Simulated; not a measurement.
zinc blende GaAs, (001) cell, strained to GaP +1.0% (held in plane at the lattice of GaP strained by +1 %): strain -3.20 and -3.20 % in plane, +2.57 % along the normal after relaxing.

```yaml
crystal:
  lattice:
    - [3.93283, 0.00000, 0.00000]
    - [0.00000, 3.93283, 0.00000]
    - [0.00000, 0.00000, 5.89322]
  atoms:
    - { symbol: Ga, position: [0.00000, 0.00000, 0.00000] }
    - { symbol: As, position: [0.50000, 0.00000, 0.25000] }
    - { symbol: Ga, position: [0.50000, 0.50000, 0.50000] }
    - { symbol: As, position: [0.00000, 0.50000, 0.75000] }
```

Levels used, each named beside its values: PBE (plane waves to 420 eV, PAW); r2SCAN (plane waves to 500 eV, PAW); PBE with spin-orbit coupling (plane waves to 420 eV, PAW); HSE06 (plane waves to 420 eV, PAW); HSE06 with spin-orbit coupling (plane waves to 420 eV, PAW). Geometries and values that name no level are of the first. Values not marked SOC have no spin–orbit coupling; PBE gaps are too small against experiment. Its k-point mesh 8×8×5, Fermi–Dirac width 0.01 eV. HSE06 ran on meshes of its own (5×5×4, 4×4×3); its edges and gaps are taken over the mesh and over extra points off it, mostly where PBE has its edges.

All levels ran on one geometry.

```csv
level,mesh,gap (eV),valence edge over the mean potential (eV),conduction edge (eV)
PBE,8×8×5,0.30,1.99,2.29
r2SCAN,8×8×5,0.79,1.75,2.54
HSE06,5×5×4,[?],[?],[?]
PBE+SOC,8×8×5,0.20,2.10,2.29
HSE06+SOC,4×4×3,[?],[?],[?]
```

Complete the blanks.


- HSE06, gap (eV): 1.19
- HSE06, valence edge over the mean potential (eV): 1.59
- HSE06, conduction edge (eV): 2.78
- HSE06+SOC, gap (eV): 1.09
- HSE06+SOC, valence edge over the mean potential (eV): 1.71
- HSE06+SOC, conduction edge (eV): 2.80
